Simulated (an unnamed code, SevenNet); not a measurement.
For AgSbTe₂ (R-3m, No. 166; start mp-12360), the machine-learned potential SevenNet-l3i5 (trained on PBE and PBE+U data) gives:

| Item | Value |
|---|---|
| lattice constant a | 4.356 Å |
| lattice parameter c | 20.978 Å |

What does PBE-D3(BJ) (plane waves, PAW; the unnamed code) give for the same quantities?


- lattice constant a: 4.290 Å (drops by 1.5 %)
- lattice parameter c: 20.457 Å (shrinks by 2.5 %)

Changes are worked out from the printed values.

Unless a cell is named, each level is at its own relaxed cell (SevenNet-l3i5 28.73, PBE-D3(BJ) 27.17 Å³/atom).

Caveats: the relaxation could not lower the start's symmetry, so the cell can be a saddle point above a distorted one (SevenNet-l3i5, PBE-D3(BJ)). The unnamed code's density-functional and Hartree–Fock values are scalar-relativistic unless marked +SOC, with PAW data made under PBE.

A start named mp-… is a Materials Project structure, which can be a computed phase never made.
